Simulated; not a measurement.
Structure of amorphous Zr$_{40}$O$_{78}$ (periodic cell):

```yaml
crystal:
  lattice:
    - [11.27559, 0.03646, 0.20690]
    - [0.03646, 11.20508, 0.19727]
    - [0.20690, 0.19727, 11.42892]
  atoms:
    - { symbol: Zr, position: [0.15674, 0.77869, 0.49366] }
    - { symbol: Zr, position: [0.33206, 0.16334, 0.82123] }
    - { symbol: Zr, position: [0.54712, 0.11212, 0.17515] }
    - { symbol: Zr, position: [0.20802, 0.69508, 0.20478] }
    - { symbol: Zr, position: [0.61836, 0.99144, 0.65944] }
    - { symbol: Zr, position: [0.37152, 0.99397, 0.41045] }
    - { symbol: Zr, position: [0.96051, 0.45476, 0.17461] }
    - { symbol: Zr, position: [0.88117, 0.65899, 0.33459] }
    - { symbol: Zr, position: [0.81682, 0.24310, 0.61907] }
    - { symbol: Zr, position: [0.86045, 0.80851, 0.55680] }
    - { symbol: Zr, position: [0.65485, 0.71408, 0.76750] }
    - { symbol: Zr, position: [0.04261, 0.95116, 0.26871] }
    - { symbol: Zr, position: [0.86279, 0.92364, 0.82202] }
    - { symbol: Zr, position: [0.38589, 0.68417, 0.89920] }
    - { symbol: Zr, position: [0.23926, 0.25931, 0.54126] }
    - { symbol: Zr, position: [0.71948, 0.62979, 0.04268] }
    - { symbol: Zr, position: [0.74861, 0.02328, 0.34735] }
    - { symbol: Zr, position: [0.86161, 0.45503, 0.85978] }
    - { symbol: Zr, position: [0.49067, 0.73026, 0.54136] }
    - { symbol: Zr, position: [0.42330, 0.43260, 0.13476] }
    - { symbol: Zr, position: [0.56251, 0.22684, 0.44373] }
    - { symbol: Zr, position: [0.06318, 0.23693, 0.82174] }
    - { symbol: Zr, position: [0.33691, 0.90530, 0.69865] }
    - { symbol: Zr, position: [0.53340, 0.40582, 0.73038] }
    - { symbol: Zr, position: [0.88441, 0.11987, 0.09334] }
    - { symbol: Zr, position: [0.67881, 0.49753, 0.47315] }
    - { symbol: Zr, position: [0.18762, 0.43755, 0.98625] }
    - { symbol: Zr, position: [0.21988, 0.23552, 0.22531] }
    - { symbol: Zr, position: [0.65920, 0.19920, 0.89398] }
    - { symbol: Zr, position: [0.49708, 0.74159, 0.23390] }
    - { symbol: Zr, position: [0.70506, 0.36310, 0.17583] }
    - { symbol: Zr, position: [0.36568, 0.50830, 0.40098] }
    - { symbol: Zr, position: [0.97998, 0.76296, 0.05555] }
    - { symbol: Zr, position: [0.03558, 0.67517, 0.77447] }
    - { symbol: Zr, position: [0.02284, 0.49203, 0.53998] }
    - { symbol: Zr, position: [0.06019, 0.02398, 0.61107] }
    - { symbol: Zr, position: [0.65033, 0.90982, 0.02278] }
    - { symbol: Zr, position: [0.14382, 0.97730, 0.91209] }
    - { symbol: Zr, position: [0.26220, 0.48960, 0.69224] }
    - { symbol: Zr, position: [0.30178, 0.95760, 0.12669] }
    - { symbol: O, position: [0.69888, 0.10711, 0.51150] }
    - { symbol: O, position: [0.88616, 0.29643, 0.19129] }
    - { symbol: O, position: [0.11017, 0.37401, 0.65873] }
    - { symbol: O, position: [0.56313, 0.07511, 0.99628] }
    - { symbol: O, position: [0.88954, 0.28360, 0.77483] }
    - { symbol: O, position: [0.74845, 0.23785, 0.04003] }
    - { symbol: O, position: [0.90705, 0.07979, 0.28365] }
    - { symbol: O, position: [0.79151, 0.03812, 0.94505] }
    - { symbol: O, position: [0.31206, 0.77085, 0.57907] }
    - { symbol: O, position: [0.23194, 0.89371, 0.31613] }
    - { symbol: O, position: [0.47497, 0.93494, 0.55915] }
    - { symbol: O, position: [0.77461, 0.64915, 0.47851] }
    - { symbol: O, position: [0.14779, 0.07436, 0.17988] }
    - { symbol: O, position: [0.02478, 0.92149, 0.45493] }
    - { symbol: O, position: [0.66374, 0.81671, 0.59788] }
    - { symbol: O, position: [0.80995, 0.85901, 0.38154] }
    - { symbol: O, position: [0.33628, 0.36667, 0.28599] }
    - { symbol: O, position: [0.93977, 0.53489, 0.71116] }
    - { symbol: O, position: [0.03261, 0.76267, 0.25882] }
    - { symbol: O, position: [0.69769, 0.13710, 0.73296] }
    - { symbol: O, position: [0.93874, 0.93375, 0.11843] }
    - { symbol: O, position: [0.35310, 0.77039, 0.11507] }
    - { symbol: O, position: [0.76220, 0.48928, 0.30452] }
    - { symbol: O, position: [0.85205, 0.40717, 0.53650] }
    - { symbol: O, position: [0.02471, 0.14094, 0.98316] }
    - { symbol: O, position: [0.27591, 0.82484, 0.86070] }
    - { symbol: O, position: [0.68749, 0.37445, 0.82053] }
    - { symbol: O, position: [0.18371, 0.15970, 0.68400] }
    - { symbol: O, position: [0.53935, 0.29135, 0.12880] }
    - { symbol: O, position: [0.55688, 0.73007, 0.94843] }
    - { symbol: O, position: [0.45234, 0.04102, 0.74434] }
    - { symbol: O, position: [0.37180, 0.33359, 0.65492] }
    - { symbol: O, position: [0.98667, 0.68473, 0.48760] }
    - { symbol: O, position: [0.22842, 0.32447, 0.85061] }
    - { symbol: O, position: [0.23506, 0.97672, 0.54683] }
    - { symbol: O, position: [0.72208, 0.58509, 0.87133] }
    - { symbol: O, position: [0.33676, 0.54722, 0.01863] }
    - { symbol: O, position: [0.39248, 0.56074, 0.56738] }
    - { symbol: O, position: [0.41804, 0.52651, 0.79969] }
    - { symbol: O, position: [0.67343, 0.21626, 0.29363] }
    - { symbol: O, position: [0.53413, 0.40103, 0.39183] }
    - { symbol: O, position: [0.30837, 0.31671, 0.06526] }
    - { symbol: O, position: [0.47160, 0.75956, 0.73656] }
    - { symbol: O, position: [0.39788, 0.16894, 0.48266] }
    - { symbol: O, position: [0.22509, 0.65181, 0.37952] }
    - { symbol: O, position: [0.21357, 0.43375, 0.48223] }
    - { symbol: O, position: [0.30639, 0.05618, 0.97392] }
    - { symbol: O, position: [0.59310, 0.51727, 0.12197] }
    - { symbol: O, position: [0.38378, 0.58897, 0.23605] }
    - { symbol: O, position: [0.14123, 0.61292, 0.61985] }
    - { symbol: O, position: [0.81229, 0.46477, 0.05103] }
    - { symbol: O, position: [0.63350, 0.33060, 0.57831] }
    - { symbol: O, position: [0.05763, 0.82917, 0.65453] }
    - { symbol: O, position: [0.84934, 0.96685, 0.64253] }
    - { symbol: O, position: [0.18852, 0.57830, 0.83978] }
    - { symbol: O, position: [0.71072, 0.01401, 0.17030] }
    - { symbol: O, position: [0.84239, 0.75154, 0.73489] }
    - { symbol: O, position: [0.11242, 0.36527, 0.15256] }
    - { symbol: O, position: [0.01828, 0.38821, 0.93189] }
    - { symbol: O, position: [0.44914, 0.82755, 0.37714] }
    - { symbol: O, position: [0.10438, 0.59660, 0.10332] }
    - { symbol: O, position: [0.01107, 0.04398, 0.78739] }
    - { symbol: O, position: [0.54474, 0.62859, 0.39911] }
    - { symbol: O, position: [0.17585, 0.19554, 0.39388] }
    - { symbol: O, position: [0.01751, 0.83487, 0.88503] }
    - { symbol: O, position: [0.55082, 0.04695, 0.35419] }
    - { symbol: O, position: [0.49281, 0.26432, 0.84879] }
    - { symbol: O, position: [0.36638, 0.10113, 0.23549] }
    - { symbol: O, position: [0.99232, 0.51156, 0.34223] }
    - { symbol: O, position: [0.49298, 0.92548, 0.14624] }
    - { symbol: O, position: [0.66628, 0.90185, 0.81487] }
    - { symbol: O, position: [0.95012, 0.61970, 0.92655] }
    - { symbol: O, position: [0.15124, 0.85532, 0.08230] }
    - { symbol: O, position: [0.86819, 0.64757, 0.15568] }
    - { symbol: O, position: [0.79977, 0.80252, 0.97959] }
    - { symbol: O, position: [0.96579, 0.17034, 0.56205] }
    - { symbol: O, position: [0.65623, 0.76238, 0.15831] }
    - { symbol: O, position: [0.61544, 0.57525, 0.64301] }
```

Methods: PBE, scalar-relativistic without spin-orbit coupling; r2SCAN, scalar-relativistic without spin-orbit coupling; HSE06, scalar-relativistic without spin-orbit coupling. Neutral PBE cell, which sets geometry, pressure and energy: sampling: a 2×2×2 Γ-centred mesh; Fermi-Dirac width 0.02 eV; no spin polarisation. The usual formal charges leave 4 electrons over, so the level spacing at the Fermi energy parts defect or band states and needn't be the band gap. Exact exchange is cut at the faces of this 11 Å cell, which leaves hybrid gaps a finite-size error.

It comes from a melt-quench run on a machine-learned potential (CHGNet), relaxed afterwards by DFT. O atoms were pushed apart during the dynamics, to hinder bonds among them. The hot cell started wider than the set density and was brought back towards it in steps. It is the lowest in DFT energy of 4 quenches. It is a model cell: composition and starting density were chosen by hand, and all elements were melted together. No dispersion term was used. The simulated quench is rapid and tends to freeze in more defects than a deposited or slowly cooled glass has. Values belong to this one cell and scatter from quench to quench. Volume and shape were free in the relaxation.

**Question.** Give the pressure, the energy against reference phases and the spacing of the highest filled and lowest empty levels.

**Answer.** 
- Pressure on a 2×2×2 Γ-centred mesh = -0.06 GPa
- Largest force and stress component on that mesh (the relaxation ran on the zone centre alone) = 0.06 eV/Å and 0.1 GPa
- Energy relative to monoclinic ZrO2 + Zr3O (R-3c) (lowest mix at this level among the phases computed, not always the ambient ones) = 0.162 eV/atom
- Level spacing at the Fermi energy on a 2×2×2 Γ-centred mesh (PBE) = 0.59 eV
- Level spacing at the Fermi energy at the zone centre (PBE) = 0.63 eV
- Level spacing at the Fermi energy at the zone centre (r2SCAN) = 0.74 eV
- Level spacing at the Fermi energy at the zone centre (HSE06) = 1.17 eV
- Distance between the nearest levels spread over more than a fifth of the atoms or a third of the atoms of their main element (six at least) (PBE, zone centre) = 3.76 eV

**Question.** At PBE and the zone centre, how localised are the states just below and above the Fermi level (participation number: the atoms over which a state spreads)?

**Answer.** The highest filled state is spread over 8.9 atoms' worth, largest on Zr38, with weights by element (charge in smoothed Voronoi cells) Zr 0.70, O 0.30. The lowest empty state is spread over 29.3 atoms' worth, largest on Zr23, with weights by element (charge in smoothed Voronoi cells) Zr 0.65, O 0.35.

At PBE the levels at the filled edge of the gap are localised (band-tail or defect states), and the nearest spread-out levels lie 3.8 eV apart at the zone centre.

Bonds are counted up to Zr-Zr 3.41 Å, Zr-O 2.78 Å, O-O 1.58 Å. Two cations that share two anions don't count as bonded, nor two that share one unless they lie closer than Zr-Zr 3.32 Å.

A PBE run started with 1 μB on atoms that lack a bond or may hold spare charge lost its moments; other starts weren't tried.
